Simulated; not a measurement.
The reference is Lu in the hcp (Mg type) structure (space group P6_3/mmc, No. 194; a = 3.506 Å, c = 5.482 Å; relaxed with 0.1 eV smearing). Axes: x lies along a and z along c of the hexagonal cell.

Level of theory: Kohn–Sham DFT with the PBE functional, run with PAW and 420 eV plane waves, spin-orbit coupling left out, earlier PAW set.

Strains are applied to the cell and any free atomic positions relax; under biaxial strain the out-of-plane vector relaxes too.

One change was made to it. Results:

| quantity | base | after |
|---|---|---|
| pressure (mean of the normal stresses, compression positive) | 0.0 GPa | 0.3 GPa |
| shortest interatomic distance | 3.407 Å | 3.343 Å |

Problem. Which of these changes matches the shifts?
A. strain tensor (xx, yy, zz, yz, xz, xy) = (+0.00, −0.21, −0.34, +1.79, −0.99, −0.31) %
B. biaxial strain −3.15 %, plane normal [001], relaxed out of plane
C. biaxial strain +3.83 %, plane normal [001], relaxed out of plane
D. biaxial strain −0.36 %, plane normal [001], relaxed out of plane
E. biaxial strain +2.51 %, plane normal [001], relaxed out of plane

Solution. A, strain tensor (xx, yy, zz, yz, xz, xy) = (+0.00, −0.21, −0.34, +1.79, −0.99, −0.31) %. For comparison, the shortest interatomic distance in the other runs: biaxial strain −3.15 %, plane normal [001], relaxed out of plane gives 3.396 Å; biaxial strain −0.36 %, plane normal [001], relaxed out of plane gives 3.407 Å; biaxial strain +3.83 %, plane normal [001], relaxed out of plane gives 3.418 Å; biaxial strain +2.51 %, plane normal [001], relaxed out of plane gives 3.414 Å.

Stability against distortions was not tested.
